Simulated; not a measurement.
An H-capped wurtzite SiC nanowire along [0001], 48 atoms a period besides the caps, stretched and compressed along its axis from its relaxed period of 5.128 Å, atoms relaxed at each length.

These are PBE (plane waves to 420 eV, PAW) values and carry that method's errors. Mesh 1×1×6. No spin polarisation. Isolated but for its images some 11 Å away. An idealised model, cut from the bulk lattice. It keeps the symmetry and period of its start, so it need not be a minimum against all distortions. Buckling under compression is shut out by symmetry and the short period. Energies are free energies at a Fermi–Dirac width of 0.02 eV, from the unstrained cell.

```
strain (%)  energy (meV a period)  axial force (nN)  PBE gap (eV)
----------  ---------------------  ----------------  ------------
-3.0                            ?                 ?             ?
-1.5                            ?                 ?             ?
0.0                             0             -0.03          3.45
+1.5                         +154             +6.42          3.41
+3.0                         +609            +12.42          3.38
+6.0                        +2324            +22.88          3.35
```

Q: What belongs in the gaps?

A: 
- -3.0, energy (meV a period): +672
- -3.0, axial force (nN): -14.27
- -3.0, PBE gap (eV): 3.47
- -1.5, energy (meV a period): +165
- -1.5, axial force (nN): -6.93
- -1.5, PBE gap (eV): 3.48
